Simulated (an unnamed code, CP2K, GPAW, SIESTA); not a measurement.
## Code comparison for PbF₄ (I4/mmm, 5 atoms in the cell)

Band-structure calculation.

```yaml
crystal:
  lattice:
    - [-2.17509, 2.17509, 3.98494]
    - [2.17509, -2.17509, 3.98494]
    - [2.17509, 2.17509, -3.98494]
  atoms:
    - { symbol: Pb, position: [0.00000, 0.00000, 0.00000] }
    - { symbol: F, position: [0.74815, 0.74815, 0.00000] }
    - { symbol: F, position: [0.25185, 0.25185, 0.00000] }
    - { symbol: F, position: [0.50000, 0.00000, 0.50000] }
    - { symbol: F, position: [0.00000, 0.50000, 0.50000] }
```

Shared settings, as the unnamed code writes them: kpoints.mp_grid.grid = 6 6 6; scf.occupations.method = fixed. Potentials and cutoffs stand in the table.

```tsv
code	model	gap along the path (eV)	smallest direct gap (eV)	cutoff
GPAW	PBEsol, GPAW PAW datasets PBEsol (made by gpaw-setup)	1.78	1.94	950 eV
CP2K	PBEsol, GPW, DZVP-MOLOPT-PBE-GTH basis, GTH-PBE potentials (POTENTIAL_UZH)	1.61	1.70	grid 550 Ry
unnamed code	PBEsol, PAW files made with PBE	1.75	1.91	default
SIESTA	GGA PBEsol, numerical atomic orbitals DZP, PseudoDojo PBEsol standard norm-conserving potentials (rewritten from UPF to PSML)	1.52	1.66	grid 350 Ry
```

On the unnamed code's run: spin-orbit coupling is off.

The spread over the programs that give each value: gap along the path within 0.26 eV; smallest direct gap within 0.28 eV.

CP2K and SIESTA use small atom-centred bases, whose incompleteness enters pressures, forces and empty levels differently from a plane-wave cutoff.

In the gap along the path, CP2K and SIESTA stand apart from the plane-wave programs.

The starting cell comes from a database of computed structures (which also holds hypothetical and non-ambient phases and stackings), without a prior relaxation at this level. Its lattice was rescaled by a random factor within 2.5 % of one.

Left out of this page: Quantum ESPRESSO, Elk and FLEUR (not drawn, or without a comparable value).

Keys are those of the unnamed code.
